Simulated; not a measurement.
Start from CdSe in the zinc blende structure (space group F-43m, No. 216; a = 6.196 Å). Axes: x, y, z lie along the cube axes.

Level of theory: Kohn–Sham DFT with the PBE functional, run with PAW and 420 eV plane waves, no spin-orbit coupling, earlier PAW set.

For the base:

| Property | Result |
|---|---|
| Band gap | 0.49 eV |
| Shortest interatomic distance | 2.683 Å |
| Pressure | -0.01 GPa |

The change: strain tensor (xx, yy, zz, yz, xz, xy) = (+1.33, −3.29, +1.06, +0.62, +0.03, +0.10) %, atoms relaxed at fixed cell.

### Question
Predict the new band gap.

### Answer
The band gap decreases by 0.07 eV (0.49 eV → 0.42 eV).

### Question
Estimate the effect on the shortest interatomic distance.

### Answer
The shortest interatomic distance drops by 0.009 Å (2.683 Å → 2.674 Å).

### Question
How does this affect the pressure?

### Answer
The pressure (mean of the normal stresses, compression positive) increases by 0.40 GPa (-0.01 GPa → 0.39 GPa).

Stability against distortions was not tested.
